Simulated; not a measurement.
Spinel CdAl₂O₄, treated with BLYP (PAW).

Numerical settings: plane-wave cutoff 520 eV, 8×8×8 k mesh, Fermi–Dirac smearing 0.01 eV, scalar-relativistic PAW data made under PBE.

Computed at the level's own relaxed cell.

What does this level give for the band gap, lattice constant a, pressure derivative B′ of the bulk modulus and bulk modulus B0?


- band gap: 2.70 eV
- lattice constant a: 8.529 Å
- pressure derivative B′ of the bulk modulus: 4.3
- bulk modulus B0: 165 GPa

Note: the volume lies 6 % above that of the published cell.

Spin–orbit coupling is not included.

Computed values are for the static lattice.

Computing time: roughly 4 core-minutes.

The program is a first-principles code.
